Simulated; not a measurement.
**How a calculation on BeBr2 (Ibam, 6 atoms in the cell) responds to its settings**

```yaml
crystal:
  lattice:
    - [-2.78450, 5.20250, 2.77150]
    - [2.78450, -5.20250, 2.77150]
    - [2.78450, 5.20250, -2.77150]
  atoms:
    - { symbol: Br, position: [0.11501, 0.21420, 0.32921] }
    - { symbol: Br, position: [0.88499, 0.78580, 0.67079] }
    - { symbol: Br, position: [0.38499, 0.71420, 0.09919] }
    - { symbol: Br, position: [0.61501, 0.28580, 0.90081] }
    - { symbol: Be, position: [0.25000, 0.25000, 0.00000] }
    - { symbol: Be, position: [0.75000, 0.75000, 0.00000] }
```

Base run A: LDA (PW92), default PAW files made with PBE, self-consistent single point.

Its settings: basis.ecutwfc = 420 eV; kpoints.mp_grid.grid = 7 7 7; hamiltonian.xc = lda; hamiltonian.pseudopotentials = {kind: paw} (the program's default PAW files); scf.occupations.method = cold; scf.occupations.width = 0.272 eV.

The starting cell comes from a database of published, mostly measured structures (it also holds non-ambient and calculated ones), without a prior relaxation at this level. The program's pressure includes its estimate of the finite-basis (Pulay) stress.

ΔF is the free energy per atom less that of run A. 

The gap on the mesh is taken from the sampled k-points only. In run A the lowest conduction level lies at Γ, which the shifted meshes miss, so a larger gap there is a matter of sampling and no change in the bands.

Run A gave: pressure (GPa) -1.44; largest force (eV/Å) 0.186; gap on the mesh (eV) 4.947; k-points 64.

Runs:
- B: kpoints.mp_grid.grid, kpoints.mp_grid.shift = 4 4 4, default
- C: kpoints.mp_grid.grid, kpoints.mp_grid.shift = 4 4 4, 0.5 0.5 0.5
- D: kpoints.mp_grid.grid, kpoints.mp_grid.shift = 5 5 5, default
- E: kpoints.mp_grid.grid, kpoints.mp_grid.shift = 5 5 5, 0.5 0.5 0.5
- F: kpoints.mp_grid.grid, kpoints.mp_grid.shift = 6 6 6, default
- G: kpoints.mp_grid.grid, kpoints.mp_grid.shift = 6 6 6, 0.5 0.5 0.5
- H: kpoints.mp_grid.grid, kpoints.mp_grid.shift = 7 7 7, 0.5 0.5 0.5
- I: kpoints.mp_grid.grid, kpoints.mp_grid.shift = 7 7 7, 0 0 0.5

Question: What does run E change against A?

Answer: The free energy hardly moves (within 1 meV/atom), the pressure stays at -1.44 GPa, the largest force stays at 0.186 eV/Å and the gap on the mesh goes from 4.947 to 5.120 eV.

Question: What does run C change against A?

Answer: The free energy is nearly the same (within 1 meV/atom), the pressure stays at -1.44 GPa, the largest force stays at 0.186 eV/Å and the gap on the mesh goes from 4.947 to 5.215 eV.

| run | ΔF (meV/atom) | pressure (GPa) | largest force (eV/Å) | gap on the mesh (eV) | k-points |
|---|---|---|---|---|---|
| A | 0.00 | -1.44 | 0.186 | 4.947 | 64 |
| B | 0.01 | -1.44 | 0.186 | 4.952 | 18 |
| C | 0.00 | -1.44 | 0.186 | 5.215 | 17 |
| D | 0.00 | -1.44 | 0.186 | 4.957 | 27 |
| E | 0.00 | -1.44 | 0.186 | 5.120 | 27 |
| F | 0.00 | -1.44 | 0.186 | 4.957 | 46 |
| G | 0.00 | -1.44 | 0.186 | 5.069 | 45 |
| H | 0.00 | -1.44 | 0.186 | 5.036 | 64 |
| I | 0.00 | -1.44 | 0.186 | 5.047 | 100 |

Keys are those of the program.
